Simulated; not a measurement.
Start of a relaxation of Au-slab on cBN(111), H below, bare-slab (a run towards one local minimum of the spacing) (the planes next to the gap being B below and Au above; layers strained to one cell):

```
CELL_PARAMETERS angstrom
      5.09345     0.00000     0.00000
     -2.54673     4.41106     0.00000
      0.00000     0.00000    33.13000
ATOMIC_POSITIONS crystal
  N  0.16667 0.33333 0.30335
  N  0.16667 0.83333 0.30335
  N  0.66667 0.33333 0.30335
  N  0.66667 0.83333 0.30335
  B  0.33333 0.16667 0.31933
  B  0.33333 0.66667 0.31933
  B  0.83333 0.16667 0.31933
  B  0.83333 0.66667 0.31933
  N  0.33333 0.16667 0.36672
  N  0.33333 0.66667 0.36672
  N  0.83333 0.16667 0.36672
  N  0.83333 0.66667 0.36672
  B  0.00000 0.00000 0.38270
  B  0.00000 0.50000 0.38270
  B  0.50000 0.00000 0.38270
  B  0.50000 0.50000 0.38270
  N  0.00000 0.00000 0.43009
  N  0.00000 0.50000 0.43009
  N  0.50000 0.00000 0.43009
  N  0.50000 0.50000 0.43009
  B  0.16667 0.33333 0.44607
  B  0.16667 0.83333 0.44607
  B  0.66667 0.33333 0.44607
  B  0.66667 0.83333 0.44607
  H  0.16667 0.33333 0.27166
  H  0.16667 0.83333 0.27166
  H  0.66667 0.33333 0.27166
  H  0.66667 0.83333 0.27166
  Au 0.33333 0.33333 0.51399
  Au 0.66667 0.00000 0.51399
  Au 0.00000 0.66667 0.51399
  Au 0.00000 0.00000 0.58544
  Au 0.33333 0.66667 0.58544
  Au 0.66667 0.33333 0.58544
  Au 0.00000 0.33333 0.65689
  Au 0.33333 0.00000 0.65689
  Au 0.66667 0.66667 0.65689
  Au 0.33333 0.33333 0.72834
  Au 0.66667 0.00000 0.72834
  Au 0.00000 0.66667 0.72834
```

These are PBE+D3(BJ) (plane waves to 420 eV, PAW) values and carry that method's errors. Spin–orbit coupling is left out. Its k-point mesh 8×8×1, Fermi–Dirac width 0.05 eV. A dipole correction is on.

Held fixed: the whole cell; x and y of atoms 35, 36, 37, 38, 39, 40 are held; free forces relaxed under 0.02 eV/Å.

Task: What does it relax into, and how much energy is released?

Result: The energy falls by 0.520 eV, and the end has space group P3, which the start had and the run cannot lower; the largest move of an atom within the cell is 0.168 Å (Au34).

```
CELL_PARAMETERS angstrom
      5.09345     0.00000     0.00000
     -2.54673     4.41106     0.00000
      0.00000     0.00000    33.13000
ATOMIC_POSITIONS crystal
  N  0.16623 0.33338 0.30577
  N  0.16715 0.83377 0.30577
  N  0.66667 0.33333 0.30575
  N  0.66662 0.83285 0.30577
  B  0.33336 0.16738 0.32137
  B  0.33333 0.66667 0.32140
  B  0.83262 0.16598 0.32137
  B  0.83402 0.66664 0.32137
  N  0.33336 0.16832 0.36773
  N  0.33333 0.66667 0.36781
  N  0.83168 0.16504 0.36773
  N  0.83496 0.66664 0.36773
  B  0.00000 0.00000 0.38430
  B  0.99986 0.49679 0.38426
  B  0.49692 0.00014 0.38426
  B  0.50321 0.50308 0.38426
  N  0.00000 0.00000 0.43065
  N  0.99990 0.49300 0.43073
  N  0.49309 0.00010 0.43073
  N  0.50700 0.50691 0.43073
  B  0.17580 0.33195 0.44715
  B  0.15616 0.82420 0.44715
  B  0.66667 0.33333 0.44733
  B  0.66805 0.84384 0.44715
  H  0.16599 0.33353 0.27428
  H  0.16754 0.83401 0.27428
  H  0.66667 0.33333 0.27426
  H  0.66647 0.83246 0.27428
  Au 0.31868 0.33003 0.50995
  Au 0.66997 0.98865 0.50995
  Au 0.01135 0.68132 0.50995
  Au 0.00000 0.00000 0.58382
  Au 0.33333 0.66667 0.58304
  Au 0.66667 0.33333 0.58037
  Au 0.00000 0.33333 0.65285
  Au 0.33333 0.00000 0.65285
  Au 0.66667 0.66667 0.65285
  Au 0.33333 0.33333 0.72422
  Au 0.66667 0.00000 0.72422
  Au 0.00000 0.66667 0.72422
```
